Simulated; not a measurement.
**BaTe, pressure series**

The parent structure is BaTe in the rock salt structure (space group Fm-3m, No. 225; a = 6.941 Å).

Cell and atoms are relaxed at each pressure.

Levels (PAW): PBEsol (420 eV, scalar-relativistic without spin-orbit coupling); HSE06 (420 eV, no spin-orbit coupling).

Band gaps by level, all at the geometries relaxed with PBEsol:

```
case               PBEsol    HSE06
----------------  -------  -------
base              1.46 eV  2.23 eV
pressure −2 GPa   1.61 eV  2.38 eV
pressure 0.7 GPa  1.42 eV  2.18 eV
pressure 1.5 GPa  1.37 eV  2.13 eV
pressure 3 GPa    1.27 eV  2.03 eV
pressure 5 GPa    1.16 eV  1.91 eV
pressure 7.5 GPa  1.04 eV  1.77 eV
pressure 10 GPa   0.92 eV  1.64 eV
```

Single points use the geometry relaxed with PBEsol. HSE06 was sampled on its mesh, a few special points and the semilocal edge points, so its gap is an upper bound. Spin-orbit coupling, missing from the scalar runs, can matter with Te. Load acts through the strain it causes; cell and atoms are relaxed under it. No phonon test of stability was made. No other phases were tried under pressure.
